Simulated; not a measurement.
Start of a relaxation of HfS2 on HfS2 on HfS2 (HfS2 octahedral (1T); facing S atop S, which symmetry holds and which is mostly a maximum against sliding):

```
CELL_PARAMETERS angstrom
      3.61773     0.00000     0.00000
     -1.80887     3.13305     0.00000
      0.00000     0.00000    32.90000
ATOMIC_POSITIONS crystal
  S  0.66667 0.33333 0.27356
  Hf 0.00000 0.00000 0.31763
  S  0.33333 0.66667 0.36170
  S  0.33333 0.66667 0.45593
  Hf 0.00000 0.00000 0.50000
  S  0.66667 0.33333 0.54407
  S  0.66667 0.33333 0.63830
  Hf 0.00000 0.00000 0.68237
  S  0.33333 0.66667 0.72644
```

The numbers are results of PBE+D3(BJ) (plane waves to 420 eV, PAW), not measurements. Spin–orbit coupling is left out. Its k-point mesh 9×9×1, Fermi–Dirac width 0.01 eV. A dipole correction is on.

Held fixed: the whole cell; free forces relaxed under 0.012 eV/Å.

Question: What does it relax into, and how much energy is released?

Answer: The energy falls by 0.056 eV, and the end has space group P-3m1, which the start had and the run cannot lower; the largest move of an atom within the cell is 0.305 Å (S1).

```
CELL_PARAMETERS angstrom
      3.61773     0.00000     0.00000
     -1.80887     3.13305     0.00000
      0.00000     0.00000    32.90000
ATOMIC_POSITIONS crystal
  S  0.66667 0.33333 0.26429
  Hf 0.00000 0.00000 0.30853
  S  0.33333 0.66667 0.35262
  S  0.33333 0.66667 0.45592
  Hf 0.00000 0.00000 0.50000
  S  0.66667 0.33333 0.54409
  S  0.66667 0.33333 0.64738
  Hf 0.00000 0.00000 0.69147
  S  0.33333 0.66667 0.73571
```
